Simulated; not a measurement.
Surface dipole of H on the unreconstructed (110) surface of bcc W against coverage, at the site 'hollow W-W-W', the lowest in the largest cell among the sites where it stayed whole and in place in three cells or more (slabs this thin don't tell apart sites within some 0.05 eV). Each cell holds one H; the change of the work function counts from the clean slab in the same cell, the adsorption energy from ½ H2(g) (no zero-point or thermal terms).

Method: PBE (plane waves to 420 eV, PAW).

Slabs of 4 planes (6.6 Å), the lower half held, dipole-corrected, Fermi-Dirac smearing 0.1 eV, no spin-orbit coupling.

```json
[
 {"area an adsorbate A (Å²)": "28.7", "k-mesh": "6x6", "Δφ (eV)": "-0.08", "E_ads (eV)": "-0.80", "height (Å)": "1.07", "moment of the cell (μB)": "no spin"},
 {"area an adsorbate A (Å²)": "14.3", "k-mesh": "6x12", "Δφ (eV)": "-0.16", "E_ads (eV)": "-0.79", "height (Å)": "1.08", "moment of the cell (μB)": "no spin"},
 {"area an adsorbate A (Å²)": "7.2", "k-mesh": "12x12", "Δφ (eV)": "-0.43", "E_ads (eV)": "-0.73", "height (Å)": "1.10", "moment of the cell (μB)": "no spin"}
]
```

### Question
Work out the dipole that each adsorbate adds along the outward normal, from the Helmholtz relation, and say how it changes with coverage.

### Answer
A sheet of dipoles p at n = 1/A per area shifts the vacuum level, Δφ = −e n p/ε₀, so p = −ε₀ A Δφ/e with ε₀ = 0.005526 e/(V·Å) and 1 e·Å = 4.803 D. A = 28.7 Å²: p = 0.013 e·Å = 0.06 D. A = 14.3 Å²: p = 0.013 e·Å = 0.06 D. A = 7.2 Å²: p = 0.017 e·Å = 0.08 D. The dipole points out of the surface at the lowest coverage (positive end outward, lowering the work function) and reaches 135 % of that size in the densest layer.

Topping's model of dipoles that weaken each other is not fitted: it wants three cells n × n with a clear dipole that keeps its sign and shrinks with coverage.

Binding. From the thinnest to the densest layer E_ads moves by 0.07 eV: binding is weaker in the densest layer. The slabs are thin and the meshes differ from cell to cell, which leaves some hundredths of an eV open.
